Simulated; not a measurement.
The reference is MgSe in the rock salt structure (space group Fm-3m, No. 225; a = 5.508 Å). Axes: x, y, z lie along the cube axes.

Computed with PBE, without spin-orbit coupling.

Now apply this change: the cell is stretched by 0.50 % along z with no lateral relaxation, atoms relaxed at fixed cell.

Predict the new stress and hole mass.

The stress (xx, yy, zz, yz, xz, xy; compression positive) is (-0.16, -0.16, -0.55, 0.00, 0.00, 0.00) GPa; the hole mass amounts to 0.16 mₑ along z, 0.83 mₑ across (at Γ).

The levels and masses belong to the bands next to the band gap. The cells carry an imposed strain or load. Masses are band curvatures over ±0.01 Å⁻¹ around the edge. No phonon test of stability was made.
